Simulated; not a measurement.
Cost and result by functional for the surface energy, mean of two unlike faces, of the (001) surface of NbAs in its 1x1 cell (cut with top plane Nb, bottom plane As), outermost plane spacing 0.96 Å in the ideal cut, in the program (plane waves, PAW). Single points on the PBE structure, on one kind of machine; costs are rough ratios of the slab run's core time (references not counted) to the cheapest single point. r2SCAN's cost holds its higher cutoff (500 against 420 eV). Differences are taken against r2SCAN for comparison alone: no measured value is at hand, so the table doesn't rank accuracy.

Slab: 8 atoms, As4Nb4, 9.8 Å thick at the start (thin: gaps and levels are the slab's own); k 11x11x1, smearing 0.1 eV, dipole-corrected; all atoms relaxed; start symmetry kept, larger cells not searched; no spin, no spin-orbit, no U. These notes are the PBE run's.

```csv
functional,relative cost,"surface energy, mean of two unlike faces, (J/m²)",less r2SCAN (J/m²)
LDA,1,2.30,0.19
RPBE,1,1.79,-0.31
PBEsol,1,2.21,0.10
r2SCAN,2,2.10,0.00
PBE (the relaxed run's value),–,1.95,-0.15
```

The values span 0.51 J/m², while the single points' costs differ by a factor of roughly 2. Differences are of unrounded values.

The program is a quantum-chemistry and plane-wave code.
